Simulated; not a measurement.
**Elastic constant C12 of antifluorite Li2O at several levels of theory**

No measured value is used here.

```tsv
level (code)	value (GPa)	cell (Å³/atom)
LDA	?	7.56
PBE	17.8	8.25
r²SCAN	21.2	7.97
LC-ωPBE	23.4	7.99
Hartree–Fock	24.2	7.89
```

Q: What belongs in the gaps?

A: 
- LDA, value (GPa): 26.1

Each level is taken at its own relaxed cell. Cutoffs and k meshes differ between the levels. The program's density-functional and Hartree–Fock values are scalar-relativistic unless marked +SOC, with PAW data made under PBE.
